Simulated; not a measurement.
**Unnamed-code run on GeO2 (P3_221, 9 atoms in the cell): self-consistent single point**

Method: PBE, PAW files (plane waves; the unnamed code).

This input was run:

Unnamed-code input:
```yaml
# GeO2
crystal:
  lattice:
    - [4.853893, 0.000000, 0.000000]
    - [-2.426946, 4.203595, 0.000000]
    - [0.000000, 0.000000, 5.531376]
  atoms:
    - { symbol: Ge, position: [0.551540, 0.551540, 0.500000] }
    - { symbol: Ge, position: [0.448460, 0.000000, 0.166667] }
    - { symbol: Ge, position: [0.000000, 0.448460, 0.833333] }
    - { symbol: O, position: [0.305930, 0.395110, 0.744680] }
    - { symbol: O, position: [0.604890, 0.910820, 0.411347] }
    - { symbol: O, position: [0.089180, 0.694070, 0.078013] }
    - { symbol: O, position: [0.395110, 0.305930, 0.255320] }
    - { symbol: O, position: [0.910820, 0.604890, 0.588653] }
    - { symbol: O, position: [0.694070, 0.089180, 0.921987] }
basis:
  ecutwfc: 420.0 eV
kpoints:
  mp_grid:
    grid: [6, 6, 5]
hamiltonian:
  xc: pbe
  pseudopotentials:
    paw: { folder: ./paw }
    kind: paw
scf:
  occupations:
    method: gaussian
    width: 0.01 eV
output:
  forces: true
  eigenvalues: true
  stress: true
```

Log, with long lists cut:

```
WARN the atoms were moved onto the symmetric positions of the space group found under crystal.symmetry.tolerance 1.0e-5 (fractional …
WARN dft: RAYON_NUM_THREADS=1 ignored (pool sized by the plan → 1); use --threads N
Pseudopotentials: kind: paw
Pseudopotential: Ge, paw, valence charge 14
Pseudopotential: O, paw, valence charge 6
Crystal: 9 atoms, lattice volume = 112.861 Å³
Basis set: ecut = 420 eV, 2209 PW (Γ), exchange–correlation on 72×72×80 points (8 copies of the dense FFT grid, shifted against one another)
Bands: 48, of which v1, the nominal top of the filled ones, is band 39 counted from 1 (38 counted from 0)
Symmetry: 6 space group operations
Space group: P3221 (ITA 154), of the structure as read, at distance tolerance 4.8e-5 Å
k-points: 27 of 180 (time reversal used)
Initial density: superposition of atomic densities (chi_scale 0.1, normalization cell, long waves kept (reshape's long-wave potential 0.03 eV rms))
Initial wavefunctions: pseudopotential atomic-orbital guess
Eigensolver: davidson
Functional: x = pbe(κ = 0.804, μ = 0.2195149727645171), c = pbe(β = 0.06672455060314922)
SCF iter   1: F=—  HF=-16290.864157 eV  |F-HF|=—  |Δ(HF+E_count)|=         —  Δρ=1.12e-1  dr2=9.54e0  ethr=3.10e-3  ⟨swp⟩=6.0  Hψ=4944  notcnv=0
all-band conjugate gradients solve this SCF's bands
preconditioner: auto → Resta (q_TF=auto, 2.565 Å⁻¹)
SCF iter   2: F=—  HF=-16288.433217 eV  |F-HF|=—  |Δ(HF+E_count)|=    2.43e0  Δρ=4.59e-2  dr2=1.11e0  ethr=3.10e-3  ⟨swp⟩=3.0  Hψ=2863  notcnv=0  defer=90
SCF iter   3: F=—  HF=-16288.241272 eV  |F-HF|=—  |Δ(HF+E_count)|=   1.92e-1  Δρ=1.72e-2  dr2=2.30e-1  ethr=1.42e-3  ⟨swp⟩=2.0  Hψ=1413  notcnv=0  defer=90
SCF iter   4: F=—  HF=-16288.216882 eV  |F-HF|=—  |Δ(HF+E_count)|=   2.44e-2  Δρ=2.85e-3  dr2=7.06e-3  ethr=2.95e-4  ⟨swp⟩=3.0  Hψ=2414  notcnv=0  defer=90
SCF iter   5: F=—  HF=-16288.217628 eV  |F-HF|=—  |Δ(HF+E_count)|=   7.46e-4  Δρ=1.64e-3  dr2=1.98e-3  ethr=9.05e-6  ⟨swp⟩=3.0  Hψ=2476  notcnv=0  defer=90
SCF iter   6: F=—  HF=-16288.221000 eV  |F-HF|=—  |Δ(HF+E_count)|=   3.37e-3  Δρ=2.18e-4  dr2=5.41e-5  ethr=2.53e-6  ⟨swp⟩=2.6  Hψ=2043  notcnv=0  defer=90
SCF iter   7: F=—  HF=-16288.221103 eV  |F-HF|=—  |Δ(HF+E_count)|=   1.03e-4  Δρ=3.32e-5  dr2=1.41e-6  ethr=6.93e-8  ⟨swp⟩=2.7  Hψ=2430  notcnv=0  defer=90
SCF iter   8: F=-16288.221107 eV  HF=-16288.221107 eV  |F-HF|=1.03e-7  |Δ(HF+E_count)|=   4.30e-6  Δρ=7.99e-6  dr2=8.47e-8  ethr=1.28e-10  ⟨swp⟩=11.4  Hψ=7086  notcnv=0
SCF 1 converged in 8 iterations: F = -16288.221107 eV  dr2 = 8.47e-8
SCF converged after 8 iterations
Free energy (F): -16288.221107 eV
Harris-Foulkes:  -16288.221107 eV  (|F-HF|=1.03e-7)
Internal energy: -16288.221107 eV  (E = F + TS)
E sigma→0 (E₀):  -16288.221107 eV
Fermi energy:    6.664609 eV
--- Per-component energies (eV) ---
  E_band       = -627.795120
  E_kinetic    = 1304.845257
  E_local      = -9857.756826  (includes V_loc(G=0)·N_el)
  E_nonlocal   = 997.749195
  E_hartree    = 4425.488831
  E_xc         = -641.009710
  E_vxc        = -740.006886  (∫ρ·V_xc dr)
  E_paw        = -7047.270621  (= ΣΔE_a)
  E_vpaw       = -1183.599744  (= ΣTr[D̂ρ^β])
  E_aug_tail   = 0.004746  (compensation charges beyond the density's cutoff)
  E_ewald      = -5470.271980
  E_smearing   = -0.000000  (= −TS)
  E_closure    = 0.000000  (closes the sum)
  Σ components = -16288.221107   (vs F -16288.221107, Δ=0.00e0)
--- Forces (eV/Å), atoms counted from 1 ---
  atom   1  Ge    -0.03688482    -0.06388637    -0.00000000
  atom   2  Ge     0.07376963    -0.00000000     0.00000000
  atom   3  Ge    -0.03688481     0.06388638    -0.00000000
  atom   4  O      0.81379276    -0.88193055     0.78485399
  atom   5  O      0.35687788     1.14573048     0.78485399
  atom   6  O     -1.17067064    -0.26379993     0.78485399
  atom   7  O     -1.17067061     0.26380007    -0.78485399
  atom   8  O      0.81379287     0.88193045    -0.78485399
  atom   9  O      0.35687774    -1.14573052    -0.78485399
  max |Σ_I F_I| component: 2.22e-16 eV/Å
--- Stress (GPa, compression-positive) ---
       20.697952      -0.000000       0.000000
       -0.000000      20.697952      -0.000000
        0.000000      -0.000000      22.195469
  P = ⅓ Tr σ = 21.1971 GPa (211.971 kbar)
  The stress holds the Pulay correction. Without it, at fixed plane waves, as pw.x and ABINIT print it: P = 20.6246 GPa
--- Band table (eV; the first three rows and the last of 27) ---
  k-point 0: bands = ["-18.5327", "-18.5318", "-18.5318", "-18.4236", "-18.4236", "-18.1615", "-18.1615", "-18.1474", "-18.1235", "-18.0182", "-18.0052", "-18.0052", "-17.9764", "-17.9764", "-17.9475", "-14.6681", "-12.6182", "-12.6182", "-11.6625", [...]
  k-point 1: bands = ["-18.5345", "-18.5320", "-18.5297", "-18.4674", "-18.3633", "-18.1691", "-18.1635", "-18.1559", "-18.1266", "-18.0179", "-18.0157", "-17.9942", "-17.9807", "-17.9694", "-17.9493", "-14.5586", "-13.2008", "-12.1298", "-11.6557", [...]
  k-point 2: bands = ["-18.5363", "-18.5304", "-18.5293", "-18.4904", "-18.2934", "-18.2238", "-18.1637", "-18.1464", "-18.1353", "-18.0252", "-18.0091", "-18.0002", "-17.9687", "-17.9654", "-17.9562", "-14.2457", "-13.7718", "-11.8466", "-11.6430", [...]
  k-point 26: bands = ["-18.5269", "-18.5093", "-18.5054", "-18.4258", "-18.3980", "-18.2533", "-18.1536", "-18.1492", "-18.1483", "-18.0036", "-18.0019", "-17.9941", "-17.9818", "-17.9794", "-17.9713", "-13.7749", "-13.0942", "-12.8054", [...]
```

The run converged in 8 iterations.

The starting cell comes from a database of computed structures (which also holds hypothetical and non-ambient phases and stackings), without a prior relaxation at this level. Its lattice was rescaled by a random factor within 2.5 % of one. With a pressure of about 21 GPa the cell is away from its equilibrium volume at this level. Forces in this geometry exceed 1 eV/Å. The unnamed code's pressure includes its estimate of the finite-basis (Pulay) stress. Without the estimate this run gives 20.62 GPa.
